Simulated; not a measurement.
Start of a relaxation of a free triangular strip chain of Pd atoms:

```xyz
2
Lattice="13.5000 0.0000 0.0000 0.0000 11.0000 0.0000 0.0000 0.0000 2.7000" Properties=species:S:1:pos:R:3 pbc="T T T"
Pd     5.6250     5.5000     0.0000
Pd     7.8750     5.5000     1.3500
```
Starting moments (μB, in the order of the record's atoms Pd Pd): 0.6 0.6.

Method: PBE (plane waves to 420 eV, PAW). Mesh 1×1×112. Collinear spin, started with parallel moments. It repeats along c; a and b span vacuum. A hypothetical model. Fermi–Dirac width 0.02 eV. Another spin order (moments antiparallel) lies lower. Atoms and the period are free.

Question: What does it relax into, and how much energy is released?

Answer: The free energy falls by 0.078 eV a period.

```xyz
2
Lattice="13.5000 0.0000 0.0000 0.0000 11.0000 0.0000 0.0000 0.0000 2.5473" Properties=species:S:1:pos:R:3 pbc="T T T"
Pd     5.5939     5.5000     0.0000
Pd     7.9061     5.5000     1.2737
```
